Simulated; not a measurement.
**Be: thickness series**

The reference is Be in the bcc (W type) structure (space group Im-3m, No. 229; a cell from a computed database, its experimental status unchecked).

```xyz
1
Lattice="-1.2463 1.2463 1.2463 1.2463 -1.2463 1.2463 1.2463 1.2463 -1.2463" Properties=species:S:1:pos:R:3 pbc="T T T"
Be     0.0000     0.0000     0.0000
```

Cartesian axes are those of the cell as printed.

Free-standing slabs (1 atom(s) a layer) normal to [110] with 15 Å of vacuum; in-plane cell held at bulk.

All numbers come from PBEsol (plane waves to 420 eV, PAW, spin-orbit coupling left out).

Notes on the quantities. excess energy per area of both faces: slab less bulk energy over the cell's area: twice a surface energy; uncertain by up to 0.3 J/m²; layer's space group: with vacuum.

```json
[
 {"variant": "base", "excess energy per area of both faces": "–", "layer's space group": "–", "shortest interatomic distance": "2.159 Å"},
 {"variant": "1 layer", "excess energy per area of both faces": "–", "layer's space group": "Cmmm (No. 65)", "shortest interatomic distance": "2.159 Å"},
 {"variant": "2 layers", "excess energy per area of both faces": "3.1 J/m²", "layer's space group": "Cmme (No. 67)", "shortest interatomic distance": "2.140 Å"},
 {"variant": "3 layers", "excess energy per area of both faces": "2.8 J/m²", "layer's space group": "Cmmm (No. 65)", "shortest interatomic distance": "2.159 Å"},
 {"variant": "4 layers", "excess energy per area of both faces": "2.6 J/m²", "layer's space group": "Cmme (No. 67)", "shortest interatomic distance": "2.159 Å"},
 {"variant": "5 layers", "excess energy per area of both faces": "2.5 J/m²", "layer's space group": "Cmmm (No. 65)", "shortest interatomic distance": "2.159 Å"},
 {"variant": "6 layers", "excess energy per area of both faces": "2.4 J/m²", "layer's space group": "Cmme (No. 67)", "shortest interatomic distance": "2.159 Å"},
 {"variant": "7 layers", "excess energy per area of both faces": "___", "layer's space group": "Cmmm (No. 65)", "shortest interatomic distance": "2.159 Å"}
]
```

**Question.** Fill in the withheld entries from the trend.

**Answer.** 
- 7 layers, excess energy per area of both faces: 2.3 J/m²

The excess energy carries the mismatch between the slab's and the bulk's meshes. Stability against distortions was not tested. This is not the structure that Be has at room temperature and ambient pressure.

The program is a first-principles code.
